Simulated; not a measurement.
Bi2Te3: stacking variants

The parent structure is Bi$_{2}$Te$_{3}$ in the Bi2Te3 type structure (space group R-3m, No. 166; a = 4.387 Å, c = 30.286 Å (hexagonal axes)).

Each stacking is fully relaxed; shifts [u, v] are in units of the layer's in-plane vectors (at 120° in hexagonal layers), while a₁, a₂ are such vectors taken at 60°.

The values are results of PBE-D3(BJ) (plane waves to 420 eV, PAW, scalar-relativistic without spin-orbit coupling), not measurements.

Candidates:
(a) two layers a cell, second turned by 180° and shifted by [0, 0], start P6_3/mmc
(b) one layer a cell, next layer shifted by [0, 0], start P-3m1
(c) two layers a cell, second turned by 180° and shifted by (a₁+a₂)/3, start P6_3mc
(d) one layer a cell, next layer shifted by (a₁+a₂)/3 (opposite in sense to the parent's shift, so Te faces Te directly across the gap), start R-3m
(e) two layers a cell, second shifted by (a₁+a₂)/3, start P-3m1

Before the change:

| Property | Result |
|---|---|
| Volume per atom | 33.65 Å³ |

Q: Order them by volume per atom, highest first.

A: (a) two layers a cell, second turned by 180° and shifted by [0, 0], start P6_3/mmc (37.18 Å³), (d) one layer a cell, next layer shifted by (a₁+a₂)/3, start R-3m (37.04 Å³), (e) two layers a cell, second shifted by (a₁+a₂)/3, start P-3m1 (35.39 Å³), (b) one layer a cell, next layer shifted by [0, 0], start P-3m1 (34.59 Å³), (c) two layers a cell, second turned by 180° and shifted by (a₁+a₂)/3, start P6_3mc (34.05 Å³)

No phonon test of stability was made.

The program is a code for electronic structure.
